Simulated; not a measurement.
The parent structure is WSe₂ in the 2H-MoS2 type structure (space group P6_3/mmc, No. 194; a = 3.2995 Å, c = 13.1475 Å; layered, stacked along the Cartesian z axis). Axes: x lies along a and z along c of the hexagonal cell.

All numbers come from plane-wave PAW DFT at the r2SCAN+rVV10 level (unnamed code 500 eV), no spin-orbit coupling, earlier PAW set.

For the base:

| Item | Result |
|---|---|
| Gap character | indirect, Γ → k = (0.182, 0.182, 0) in the run's primitive reciprocal basis |
| Band gap | 1.12 eV |

Perturbation: compressive biaxial strain of 4.89 % in the plane normal to [001], as in epitaxy on a mismatched substrate; the out-of-plane cell vector and the atoms relax.

Task: What does the calculation give for the gap character, band gap and out-of-plane strain after the change?

Result: The gap character becomes indirect, K → k = (0.182, 0.182, 0) in the base's reciprocal basis (base: indirect, Γ → the same k), so the valence band maximum moves from Γ to K while the conduction band minimum stays at the same point between Γ and K; the band gap shrinks by 0.07 eV (1.12 eV → 1.05 eV); the out-of-plane strain comes out as +2.32 %.

With W present, leaving out spin-orbit coupling can change the band edges: it splits the valence band at K by more than the gap change found here, so the place of the valence band maximum and the size of the gap change hold only without it. No phonon test of stability was made.
